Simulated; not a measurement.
## A computed series for GaP: thickness series

Start from GaP in the zinc blende structure (space group F-43m, No. 216; a = 5.506 Å). Axes: x, y, z lie along the cube axes.

Free-standing slabs (2 atom(s) a layer) normal to [110] with 15 Å of vacuum; in-plane cell held at bulk.

Level of theory: PBE, no spin-orbit coupling, earlier PAW set.

Computed cases, in order: 1 layer; 2 layers; 3 layers; 4 layers; 5 layers; 6 layers; 7 layers.

Q: Between which two neighbouring cases does the band gap open or close?

A: Between 1 layer (zero) and 2 layers (1.90 eV). The whole series: 1 layer: zero; 2 layers: 1.90 eV; 3 layers: 0.51 eV; 4 layers: 1.30 eV; 5 layers: 1.05 eV; 6 layers: 1.19 eV; 7 layers: 1.04 eV.

Stability against distortions was not tested. All final runs are without spin polarisation. A zero or small gap of GaP can be the functional's error rather than a property of the material.
